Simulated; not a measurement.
A 64-atom cell of Ti on the Ga site in zinc-blende GaAs, charge +1, off equilibrium (a step of a relaxation). The numbers are results of PBE, PAW (plane waves to 420 eV), not measurements. 2×2×2 shifted k-points, no spin polarisation. The relaxation began from host sites, with small random moves. Other starts of this defect can end lower.

```
64
Lattice="11.491 0.000 0.000 0.000 0.000 -11.491 0.000 11.491 0.000" Properties=species:S:1:pos:R:3 pbc="T T T"
Ti     0.022    -0.045     0.033
Ga    -0.006     2.879    -2.871
Ga     2.869     2.865    -0.003
Ga     2.881     0.001    -2.876
As     1.443     4.303    -1.439
As     1.430     1.437    -4.316
As     4.314     1.442    -1.442
As     4.311     4.317    -4.304
Ga    -0.007     5.740     0.001
Ga     0.003     8.627    -2.876
Ga     2.880     8.624    -0.001
Ga     2.870     5.751    -2.880
As     1.492    10.039    -1.419
As     1.440     7.181    -4.317
As     4.306     7.184    -1.428
As     4.309    10.046    -4.308
Ga    -0.002     0.009    -5.744
Ga    -0.002     2.881    -8.618
Ga     2.875     2.865    -5.742
Ga     2.873     0.008    -8.622
As     1.434     4.301    -7.184
As     1.484     1.400   -10.058
As     4.307     1.445    -7.184
As     4.315     4.316   -10.052
Ga    -0.007     5.745    -5.741
Ga     0.003     8.610    -8.618
Ga     2.869     8.617    -5.753
Ga     2.877     5.753    -8.616
As     1.430    10.061    -7.183
As     1.430     7.184   -10.061
As     4.301     7.178    -7.180
As     4.309    10.062   -10.050
Ga     5.747    -0.009    -0.002
Ga     5.742     2.881    -2.875
Ga     8.611     2.876    -0.002
Ga     8.618     0.000    -2.864
As     7.177     4.313    -1.430
As     7.179     1.429    -4.306
As    10.031     1.382    -1.447
As    10.056     4.300    -4.308
Ga     5.751     5.742    -0.006
Ga     5.748     8.610    -2.876
Ga     8.614     8.623     0.006
Ga     8.619     5.754    -2.876
As     7.188    10.056    -1.443
As     7.190     7.186    -4.306
As    10.048     7.181    -1.430
As    10.047    10.058    -4.312
Ga     5.737     0.000    -5.747
Ga     5.741     2.881    -8.620
Ga     8.612     2.867    -5.747
Ga     8.623     0.007    -8.621
As     7.176     4.314    -7.179
As     7.190     1.436   -10.050
As    10.063     1.438    -7.185
As    10.054     4.304   -10.062
Ga     5.742     5.743    -5.738
Ga     5.749     8.611    -8.621
Ga     8.615     8.610    -5.747
Ga     8.618     5.742    -8.611
As     7.184    10.046    -7.179
As     7.186     7.188   -10.061
As    10.050     7.189    -7.180
As    10.074    10.009   -10.022
```

Task: Which atoms (counted from 1) feel the largest forces, and how much energy is released by the end of this relaxation?

Result: 
```
atom     Fx     Fy     Fz  size (eV/Å)
----  -----  -----  -----  -----------
As39   0.46   0.25   0.40         0.66
Ga20   0.29  -0.34   0.35         0.57
As22  -0.49   0.28  -0.06         0.56
```
Relaxation lowers the energy by 0.14 eV.
